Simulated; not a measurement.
# What 4 layers does to hypothetical rock salt MoP

Base system: MoP in the rock salt structure (space group Fm-3m, No. 225; a = 4.901 Å; a hypothetical phase, not in the database extracts checked). Axes: x, y, z lie along the cube axes.

Perturbation: a free-standing slab of 4 layers (8 atoms, 2 a layer) is cut normal to the z axis, with 15 Å of vacuum and the in-plane cell held at bulk.

Method: PBEsol, PAW, cutoff 420 eV, without spin-orbit coupling. Settings: 13×13×1 k-points, 0.05 eV Fermi–Dirac smearing, for the changed cell.

```json
[
 {"quantity": "layer's space group (with vacuum)", "base": "–", "changed": "P4/nmm (No. 129)", "shift": "–"},
 {"quantity": "shortest interatomic distance", "base": "4.631 bohr", "changed": "4.435 bohr", "shift": "-0.1954 bohr"},
 {"quantity": "band gap", "base": "zero", "changed": "zero", "shift": "–"},
 {"quantity": "change of the spacing d12 from its bulk value of 2.450 Å", "base": "–", "changed": "-1.7 %", "shift": "–"},
 {"quantity": "change of the spacing d23 from its bulk value of 2.450 Å", "base": "–", "changed": "+3.9 %", "shift": "–"}
]
```

Final structure (here x and y lie along the face diagonals of the cube, z along a cube axis):

```xyz
8
Lattice="3.4654 0.0000 0.0000 0.0000 3.4654 0.0000 0.0000 0.0000 22.3513" Properties=species:S:1:pos:R:3 pbc="T T T"
P      0.8664    -0.8664     7.1911
Mo     2.5991     0.8664     7.7957
P      2.5991    -2.5991    10.1427
Mo     4.3318    -0.8664     9.6628
P      4.3318    -4.3318    12.2086
Mo     6.0645    -2.5991    12.6885
P      6.0645    -6.0645    15.1602
Mo     7.7972    -4.3318    14.5556
```

No phonon test of stability was made. All final runs are without spin polarisation. An odd electron count without spin: MoP. MoP has a high density of states at the Fermi level and may be magnetic at this level.
